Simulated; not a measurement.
Density of states of ZrPbO3 (Amm2) above the conduction band minimum, PBEsol with spin-orbit coupling, rigid bands run with an electronic-structure code; cell volume 72.3 Å³.

(energy from edge (eV), 10⁻³ states/eV/cell): (0.006, 25.8); (0.031, 44.4); (0.056, 59.5); (0.081, 73.5); (0.106, 85.4); (0.131, 97.5); (0.156, 109); (0.181, 121); (0.206, 132); (0.231, 145); (0.256, 157); (0.281, 170); (0.319, 191); (0.344, 203); (0.369, 218); (0.394, 235); (0.419, 252); (0.444, 268); (0.469, 290); (0.494, 330); (0.519, 360); (0.544, 395); (0.569, 429); (0.594, 467)

### Question
What effective density of states at 300 K does this give (∫ g(E) exp(−E/k_BT) dE, both spins, divided by the cell's size)?

### Answer
1.4e19 cm⁻³, a density-of-states mass of 0.68 mₑ, valleys and band degeneracy included.

Geometry: cell and atoms relaxed with PBEsol.

Formula and space group known from diffraction (Crystallography Open Database), not checked to be the room-temperature form: ZrPbO3 (Amm2).
